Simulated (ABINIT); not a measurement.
Checking a run of ABINIT on GaAgS2 (I-42d, 8 atoms in the cell). The aim is a self-consistent single point with DFT, PBE, plane waves, norm-conserving pseudopotentials (PseudoDojo nc-sr-05 PBE standard).

Input as run:

```
# GaAgS2, PseudoDojo nc-sr-05 PBE standard
pp_dirpath "./"
pseudos "Ag.upf, Ga.upf, S.upf"
acell 12.3991113680 12.3991113680 12.3991113680
rprim
        -0.4384783634    0.4384783634    0.7845211594
         0.4384783634   -0.4384783634    0.7845211594
         0.4384783634    0.4384783634   -0.7845211594
natom 8
ntypat 3
znucl 47 31 16
typat 1 1 2 2 3 3 3 3
xcart
         0.0000000000    0.0000000000    0.0000000000
         0.0000000000    2.8770000000    2.5737500000
         0.0000000000    0.0000000000    5.1475000000
         2.8770000000   -0.0000000000    2.5737500000
         1.7492160000    1.4385000000    1.2868750000
         1.4385000000    4.0047840000   -1.2868750000
         1.1277840000    1.4385000000    6.4343750000
         1.4385000000   -1.1277840000    3.8606250000
      Angstrom
ecut 1116 eV
boxcutmin 1
ixc 11
occopt 3
tsmear 0.00367493
nband 55
kptopt 1
ngkpt 3 3 3
nshiftk 1
shiftk 0.5 0.5 0.5
nstep 80
tolvrs 1.0e-12
prtwf 0
prtden 0
enunit 2
```

Output, abridged:

```
 Symmetries : space group I-4 2 d (#122); Bravais tI (body-center tetrag.)

 -outvars: echo values of preprocessed input variables --------
            acell      1.2399111368E+01  1.2399111368E+01  1.2399111368E+01 Bohr
        boxcutmin      1.00000000E+00
   [... lines left out ...]
 R(3)=  5.4367421  5.4367421 -9.7273652  G(3)=  0.0919668  0.0919668  0.0000000
 Unit cell volume ucvol=  1.1500922E+03 bohr^3
 Angles (23,13,12)=  1.27986330E+02  1.27986330E+02  7.66471739E+01 degrees

 getcut: wavevector=  0.0000  0.0000  0.0000  ngfft=  36  36  36
         ecut(hartree)=     41.012   => boxcut(ratio)=   1.00718

 getcut : WARNING -
  Note that boxcut < 1.5; this usually means
  that the forces are being fairly strongly affected by the smallness of the fft box.
  Be sure to test with larger ngfft(1:3) values.
  This situation might happen when optimizing the cell parameters.
  Your starting geometry might be crazy.
  See https://wiki.abinit.org/doku.php?id=howto:troubleshooting#incorrect_initial_geometry .

12 -101130 2 -1 1538                          pspcod,pspxc,lmax,lloc,mmax
     nproj     2     2     2

12 -101130 2 -1 1902                          pspcod,pspxc,lmax,lloc,mmax
     nproj     2     2     2

12 -101130 2 -1 1148                          pspcod,pspxc,lmax,lloc,mmax
     nproj     2     2     2

   1.23790222E+04                                ecore*ucvol(ha*bohr**3)

_setup2: Arith. and geom. avg. npw (full set) are   14426.519   14426.502
--- !BeginCycle
solver: {iscf: 7, nstep: 80, nline: 4, wfoptalg: 0, }
tolerances: {tolvrs: 1.00E-12, }
...

     iter   Etot(hartree)      deltaE(h)  residm     vres2
 ETOT  1  -501.06930608910    -5.011E+02 2.790E-01 2.412E+03
 ETOT  2  -505.60146853029    -4.532E+00 1.520E-02 2.345E+03
 ETOT  3  -507.31072512477    -1.709E+00 2.479E-02 8.149E+01
 ETOT  4  -507.32147735708    -1.075E-02 8.246E-03 3.639E+01
 ETOT  5  -507.35286960423    -3.139E-02 8.820E-04 2.528E+00
   [... 7 lines left out ...]
 ETOT 13  -507.35469898103     2.065E-08 2.053E-04 2.828E-09
 ETOT 14  -507.35469899515    -1.412E-08 3.686E-04 1.519E-10
 ETOT 15  -507.35469899169     3.464E-09 1.020E-04 1.023E-11
 ETOT 16  -507.35469899254    -8.546E-10 1.742E-04 9.260E-13
 At SCF step   16       vres2   =  9.26E-13 < tolvrs=  1.00E-12 =>converged.

 Cartesian components of stress tensor (hartree/bohr^3)
  sigma(1 1)= -2.78454945E-04  sigma(3 2)=  0.00000000E+00
  sigma(2 2)= -2.78454945E-04  sigma(3 1)=  0.00000000E+00
  sigma(3 3)= -7.88264958E-04  sigma(2 1)=  0.00000000E+00

 ----iterations are completed or convergence reached----

 reduced coordinates (array xred) for    8 atoms
       0.000000001660      0.000000000554      0.000000001106
       0.750000001660      0.250000000554      0.500000001106
       0.500000001660      0.500000000554      0.000000001106
       0.250000001660      0.750000000554      0.500000001106
       0.375000001660      0.428999999686      0.554000000239
   [... lines left out ...]
 Fermi (or HOMO) energy (hartree) =   0.18888   Average Vxc (hartree)=  -0.36526
 Fermi (or HOMO) energy (eV) =   5.13959   Average Vxc (eV)=  -9.93930
total_energy        : -5.07354698992543E+02
   [... lines left out ...]
total_energy_eV     : -1.38058234674608E+04
band_energy         : -4.28841567941636E+01
...

-Cartesian components of stress tensor (GPa)         [Pressure=  1.3192E+01 GPa]
- sigma(1 1)= -8.19242596E+00  sigma(3 2)=  0.00000000E+00
- sigma(2 2)= -8.19242596E+00  sigma(3 1)=  0.00000000E+00
- sigma(3 3)= -2.31915518E+01  sigma(2 1)=  0.00000000E+00

 Calculation completed.
```

**Question.** Is this run sound? If not, what is wrong?

**Answer.** The run is not sound. The fault is a density cutoff or grid that is too coarse. The density and potential grid has to resolve products of orbitals and any augmentation charge. To fix it, restore the density cutoff. The run converged in 16 iterations without an error; against the sound input the free energy drops by 737 meV/atom, the pressure goes from 4.11 to 13.19 GPa, the largest force goes from 1.083 to 1.123 eV/Å and the gap on the mesh goes from 2.210 to 2.138 eV.

An input that runs soundly differs in these lines (not the only fix; some lines may just follow from the change or write a value another way):
```diff
-boxcutmin 1
```

With that input, the run converged in 16 iterations: free energy E − TS -13799.93 eV; top of the valence band (on the code's own zero) 4.02 eV; gap on the k-point mesh 2.21 eV; pressure 4.11 GPa; largest force (vector length) 1.083 eV/Å (DFT, PBE, plane waves, norm-conserving pseudopotentials (PseudoDojo nc-sr-05 PBE standard)).

On the sound input: the starting cell comes from a database of published, mostly measured structures (it also holds non-ambient and calculated ones), without a prior relaxation at this level. With a pressure of about 4 GPa the cell is away from its equilibrium volume at this level. Forces in this geometry exceed 1 eV/Å. The shifted mesh does not hold Γ, so a gap read on it misses any band edge there.
